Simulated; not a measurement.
Start from Cu$_{3}$N (space group Pm-3m, No. 221; a = 3.827 Å). Axes: x, y, z lie along the cube axes.

Computed with DFT with PBE, PAW potentials and a 420 eV plane-wave cutoff, no spin-orbit coupling.

Modification: a pure shear with ε_xy = ε_yx = 0.0100, atoms relaxed at fixed cell.

How does this affect the electron mass and energy relative to the base?

The electron masses hardly change: as in the base, they are 2.4 mₑ along the heavy axis of a valley at M and 0.15 mₑ across it. The cubic base has three equivalent valleys, with heavy axes along x, y and z; the shear leaves the two along x and y lowest. The energy grows by 0.3 meV/atom.

The levels and masses belong to the bands next to the band gap. The cells carry an imposed strain or load. Effective masses come from finite differences of ±0.01 Å⁻¹. Stability against distortions was not tested. All final runs are without spin polarisation.
